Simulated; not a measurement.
# Successive hops of interstitial H in MgF2 (Pnnm), charge state +1

Defect migration in MgF2 (Pnnm): interstitial H, charge state +1. Method: PBE, PAW (plane waves to 420 eV).

The host is labelled Pnnm (the CaCl2 type), but its relaxed cell is almost tetragonal (9.39 × 9.40 × 9.28 Å for 2×2×3 repeats), so it is very close to the rutile form.

Cell of 72 host sites held at the relaxed PBE lattice; the Γ point alone; Fermi-Dirac width 0.01 eV, spin-restricted; finite-size errors left in. Static, classical nuclei. The charge state is imposed; whether it is stable for some Fermi level was not computed. Sites that were not tried may lie lower.

Barriers: single points on a 2×2×2 k-point mesh shifted by half a step at the bands' geometries.

```json
[
 {"Route": "several atoms move together, H the farthest", "Start site over the lowest site run (eV)": "0.00", "Hop (Å)": "1.02", "Forward barrier (eV)": "0.22", "Backward barrier (eV)": "0.05", "Neighbours at the start": "F at 1.17, F at 1.18 Å", "Neighbours at the saddle": "F at 0.99, F at 1.71, F at 2.07 Å", "Saddle order": "not checked", "Forward, on the band's own sampling (eV)": "0.22"},
 {"Route": "several atoms move together, H the farthest", "Start site over the lowest site run (eV)": "0.16", "Hop (Å)": "1.28", "Forward barrier (eV)": "0.44", "Backward barrier (eV)": "0.03", "Neighbours at the start": "F at 1.12, F at 1.23; Mg at 2.15 Å", "Neighbours at the saddle": "F at 1.01, F at 1.55, F at 1.96; Mg at 2.12 Å", "Saddle order": "not checked", "Forward, on the band's own sampling (eV)": "0.44"}
]
```

Paths come from nudged elastic bands with a climbing image. Of the routes that converged and passed our checks, the lowest saddle point lies 0.22 eV above the lowest of the sites run (several atoms move together, H the farthest); other sites, such as split forms, and other routes may lie lower. The second hop starts at the site where the first ends, so 0.22 eV is the barrier of a single step into a shallow, higher site, not that of long-range diffusion. 

The whole set of runs took very roughly 1.8 core-hours.
